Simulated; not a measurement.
zinc blende BeTe, (110) cell, strained to AlP (held in plane at the lattice of AlP): strain -2.74 and -2.76 % in plane, +1.45 % along the normal after relaxing.

```yaml
crystal:
  lattice:
    - [3.89517, 0.00000, 0.00000]
    - [0.00000, 5.50745, 0.00000]
    - [0.00000, 0.00000, 4.06308]
  atoms:
    - { symbol: Be, position: [0.00000, 0.99713, 0.00000] }
    - { symbol: Te, position: [0.50000, 0.25287, 0.00000] }
    - { symbol: Be, position: [0.50000, 0.49713, 0.50000] }
    - { symbol: Te, position: [0.00000, 0.75287, 0.50000] }
```

Levels used, each named beside its values: PBE (plane waves to 420 eV, PAW); r2SCAN (plane waves to 500 eV, PAW); PBE with spin-orbit coupling (plane waves to 420 eV, PAW); HSE06 (plane waves to 420 eV, PAW); HSE06 with spin-orbit coupling (plane waves to 420 eV, PAW). Geometries and values that name no level are of the first. Values not marked SOC have no spin–orbit coupling. Its k-point mesh 8×6×8, Fermi–Dirac width 0.01 eV. HSE06 ran on meshes of its own (5×4×5, 4×3×4); its edges and gaps are taken over the mesh and over extra points off it, mostly where PBE has its edges.

All levels ran on one geometry.

```csv
level,mesh,gap (eV),valence edge over the mean potential (eV),conduction edge (eV)
PBE,8×6×8,1.59,1.37,2.95
r2SCAN,8×6×8,1.91,1.22,3.13
HSE06,5×4×5,[?],[?],[?]
PBE+SOC,8×6×8,1.32,1.63,2.96
HSE06+SOC,4×3×4,[?],[?],[?]
```

Question: Complete the blanks.

Answer: 
- HSE06, gap (eV): 2.24
- HSE06, valence edge over the mean potential (eV): 0.92
- HSE06, conduction edge (eV): 3.17
- HSE06+SOC, gap (eV): 1.97
- HSE06+SOC, valence edge over the mean potential (eV): 1.21
- HSE06+SOC, conduction edge (eV): 3.18
